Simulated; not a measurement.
Results of PBE (PAW) for 1T (CdI2-type) CaI₂.

Task: Give the computed interlayer binding energy and layer repeat distance.

Result: 
- interlayer binding energy = 0.5 meV/Å²
- layer repeat distance = 7.834 Å

Note: the cell comes from a level without a dispersion term, which matters for the spacing of layers, chains or molecules; the volume lies 16 % above that of the published cell; the cell has widely spaced layers and the level no dispersion term, so their spacing and the moduli can rest on weak binding.

Spin–orbit coupling is not included.

The computed numbers hold no vibrational or temperature effects.
